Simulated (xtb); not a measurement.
xtb 6.7.1, GFN2-xTB: Ge(F)2(Cl)(Vi) (C=[CH][Ge]([F])([F])[Cl]), 9 atoms. The geometry is a generated start, not checked to be a minimum at this level.

```
Quantity                  Result
-----------------  -------------
run flags                 --grad
method                  GFN2-xTB
--acc                1 (default)
--etemp (K)        300 (default)
basis functions               39
valence electrons             36
```

```xyz
9

C     -1.6737     0.0251    -0.0203
C     -0.5407    -0.6249    -0.1950
Ge     1.2410     0.2136     0.0291
F      1.4006     0.8148     1.6724
F      2.4210    -1.0840     0.0565
Cl     1.9819     1.7259    -1.2104
H     -1.7007     1.0715     0.2400
H     -2.6270    -0.4695    -0.1226
H     -0.5024    -1.6726    -0.4496
```

One run each on 1 thread. Values of broydamp tried: 0.02, 0.05, 0.1, 0.2, 0.4 (default), 0.6, 0.8, 1.

How does the count of SCC iterations change with broydamp, and where is it least?

Fewest SCC iterations, within one of each other: 0.4 (default) with 13, 0.6 with 14. The count rises to 21 at 0.02. All converge to one solution.

```csv
broydamp,SCC iterations,end
0.02,21,same solution
0.05,19,same solution
0.1,17,same solution
0.2,15,same solution
0.4 (default),13,same solution
0.6,14,same solution
0.8,16,same solution
1,15,same solution
```
